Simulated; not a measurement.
Density of states of Ni$_{3}$Ga (Pm-3m) near the Fermi level, PBEsol, rigid bands run with an electronic-structure code.

(E − E_F (eV), states/eV/cell): (-1.95, 7.66); (-1.85, 8.02); (-1.75, 5.94); (-1.65, 4.28); (-1.55, 4.68); (-1.45, 5.02); (-1.35, 5.85); (-1.25, 7.06); (-1.15, 12.9); (-1.05, 13.0); (-0.95, 12.3); (-0.85, 13.2); (-0.75, 11.4); (-0.65, 9.86); (-0.55, 10.0); (-0.45, 7.12); (-0.35, 8.12); (-0.25, 6.34); (-0.15, 4.43); (-0.05, 3.40); (0.05, 3.71); (0.15, 3.26); (0.25, 2.23); (0.35, 1.44); (0.45, 0.76); (0.55, 0.66); (0.65, 0.66); (0.75, 0.87); (0.85, 1.41); (0.95, 1.60); (1.05, 1.67); (1.15, 2.18); (1.25, 1.99); (1.35, 1.73); (1.45, 1.59); (1.55, 1.45); (1.65, 1.36); (1.75, 1.29); (1.85, 1.22); (1.95, 1.17)

Question: How far does the Fermi level move in a rigid band for 0.1 electron a cell added or removed?

Answer: 29 meV and -30 meV.

A metal at this level (no band gap); rigid bands, thermally averaged at 300 K, both spins. The run is ferromagnetic, with 0.73 μB a cell, whereas real Ni$_{3}$Ga is a paramagnet close to ferromagnetism: PBEsol overstates its magnetism, and the exchange splitting shapes these bands. Spin-orbit coupling is left out. Geometry: cell and atoms relaxed with PBEsol.

Computed structure with no diffraction record at hand here (it may be known, metastable or hypothetical): Ni3Ga (Pm-3m).
